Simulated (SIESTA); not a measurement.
Worked example: self-consistent single point of NaI (P1, 2 atoms in the cell) in SIESTA.

Level of theory: GGA PBE, numerical atomic orbitals DZP, PseudoDojo PBE standard norm-conserving potentials (rewritten from UPF to PSML) run with SIESTA.

```xyz
2
Lattice="0.0000 3.2187 3.2187 3.2187 0.0000 3.2187 3.2187 3.2187 0.0000" Properties=species:S:1:pos:R:3 pbc="T T T"
Na    -0.0192    -0.0031     0.0083
I      3.2379     3.2218     3.2103
```

Reference input (self-consistent single point, DFT, GGA PBE, numerical atomic orbitals DZP, PseudoDojo PBE standard norm-conserving potentials (rewritten from UPF to PSML)): XC.functional = GGA; XC.authors = PBE; potentials = PseudoDojo PBE standard; PAO.BasisSize = DZP; PAO.EnergyShift = 0.005 Ry; MeshCutoff = 300 Ry; kgrid.MonkhorstPack = 5 5 5; OccupationFunction = FD; ElectronicTemperature = 232.09 K; MaxSCFIterations = 150; SCF.Mixer.Method = Pulay; SCF.Mixer.Weight = 0.1. This run's input differs from it in these lines:

```diff
@@ -28,5 +28,5 @@
 %block kgrid.MonkhorstPack
-    5   0   0  0.0
-    0   5   0  0.0
-    0   0   5  0.0
+    4   0   0  0.0
+    0   4   0  0.0
+    0   0   4  0.0
 %endblock kgrid.MonkhorstPack
```

Output, abridged:

```
        iscf     Eharris(eV)        E_KS(eV)     FreeEng(eV)     dDmax    Ef(eV) dHmax(eV)
   scf:    1    -1599.044308    -1598.003592    -1598.003592  0.567060 -5.719705  2.441921
   scf:    2    -1598.021502    -1598.012664    -1598.012664  0.007937 -5.858696  2.132640
   scf:    3    -1598.050873    -1598.036165    -1598.036165  0.048682 -2.886855  0.168649
   scf:    4    -1598.037437    -1598.037002    -1598.037002  0.011264 -3.060779  0.108452
   scf:    5    -1598.037036    -1598.037019    -1598.037019  0.000498 -3.050767  0.089781
   scf:    6    -1598.037091    -1598.037058    -1598.037058  0.002447 -3.006620  0.003763
   scf:    7    -1598.037058    -1598.037058    -1598.037058  0.000070 -3.007348  0.006114
mix: Pulay -- inversion failed, > SVD [rank/size] 4 / 6
   scf:    8    -1598.037059    -1598.037058    -1598.037058  0.000156 -3.004549  0.000047
mix: Pulay -- inversion failed, > SVD [rank/size] 4 / 7
   scf:    9    -1598.037058    -1598.037058    -1598.037058  0.000002 -3.004531  0.000035
SCF Convergence by DM+H criterion
max |DM_out - DM_in|         :     0.0000016061
max |H_out - H_in|      (eV) :     0.0000354771
SCF cycle converged after 9 iterations

Using DM_out to compute the final energy and forces

siesta: E_KS(eV) =            -1598.0371

siesta: E_KS - E_eggbox =     -1598.0371

siesta: Atomic forces (eV/Ang):
     1    0.128143    0.020652   -0.054716
     2   -0.047590   -0.007193    0.019655
   Tot    0.080553    0.013459   -0.035062
   Max    0.128143
   Res    0.061297    sqrt( Sum f_i^2 / 3N )
   Max    0.128143    constrained

Stress tensor Voigt[x,y,z,yz,xz,xy] (kbar):       -9.68       -9.54       -9.52       -0.24       -0.27       -0.23
(Free)E + p*V (eV/cell)    -1597.6383
Target enthalpy (eV/cell)    -1598.0371

siesta: Program's energy decomposition (eV):
siesta: FreeEng =     -1598.037058

   [... lines left out ...]
siesta:    -0.006039   -0.000142   -0.000168
siesta:    -0.000142   -0.005956   -0.000151
siesta:    -0.000168   -0.000151   -0.005944

siesta: Cell volume =         66.688858 Ang**3

siesta: Pressure (static):
siesta:                Solid            Molecule  Units
siesta:           0.00006513          0.00007667  Ry/Bohr**3
siesta:           0.00597951          0.00703927  eV/Ang**3
siesta:           9.58023848         11.27816058  kBar
```

The run converged in 9 iterations. Against the reference run the free energy rises by 2.3 meV/atom, the pressure hardly changes (0.91 to 0.96 GPa), the largest force stays at 0.141 eV/Å and the gap on the mesh moves little (3.820 to 3.817 eV).

The starting cell comes from a database of computed structures (which also holds hypothetical and non-ambient phases and stackings), without a prior relaxation at this level. Its atoms were displaced at random from the sites of space group no. 225. Spin-orbit coupling is off. Values carry the incompleteness of an atom-centred basis. The forces on the two atoms should cancel, but they leave a net 0.081 eV/Å along x, mostly an artefact of the finite real-space mesh (egg-box effect), so the largest force is not converged, even though it barely responds to the k-mesh.
